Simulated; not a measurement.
Calculations: Kohn–Sham DFT with the r2SCAN functional, run with PAW and 500 eV plane waves, no SOC.

One of the cells below gave these results:

The pressure is -0.83 GPa and the band gap is 1.00 eV. The gap character is direct at Γ and the electron mass (principal values) is 0.091 mₑ (at Γ). The hole mass (degenerate bands, along [100]) comes out as 0.096, 0.72, 0.72 mₑ (at Γ).

Cell A:

```
CELL_PARAMETERS angstrom
      0.00000     0.00000    -4.18822
     -2.25127     3.18378    -2.09411
      2.25127     3.18378    -2.09411
ATOMIC_POSITIONS crystal
  Cd 0.99350 0.00650 0.00650
  Se 0.75650 0.74350 0.74350
```

Cell B:

```
CELL_PARAMETERS angstrom
      0.00000     3.08381     3.08381
      3.08381     0.00000     3.08381
      3.08381     3.08381     0.00000
ATOMIC_POSITIONS crystal
  Se 0.75000 0.75000 0.75000
  Cd 0.00000 0.00000 0.00000
```

Cell C:

```
CELL_PARAMETERS angstrom
      0.00000     3.04854     3.04854
      3.04854     0.00000     3.04854
      3.04854     3.04854     0.00000
ATOMIC_POSITIONS crystal
  Se 0.75000 0.75000 0.75000
  Cd 0.00000 0.00000 0.00000
```

Problem. Which cell is it?

Solution. Cell B, which is CdSe in the zinc blende structure (space group F-43m, No. 216) after the change isotropic strain +0.56 %. The others: cell A has pressure -1.98 GPa and band gap 0.71 eV; cell C has pressure 0.96 GPa and band gap 1.08 eV.

A biaxial case was relaxed in a doubled cell and then solved in the primitive one. Effective masses come from finite differences of ±0.01 Å⁻¹. One number stands for values within 4 % of each other. Whether these cells are dynamically stable was not tested. k-point labels follow each cell's own Brillouin zone.
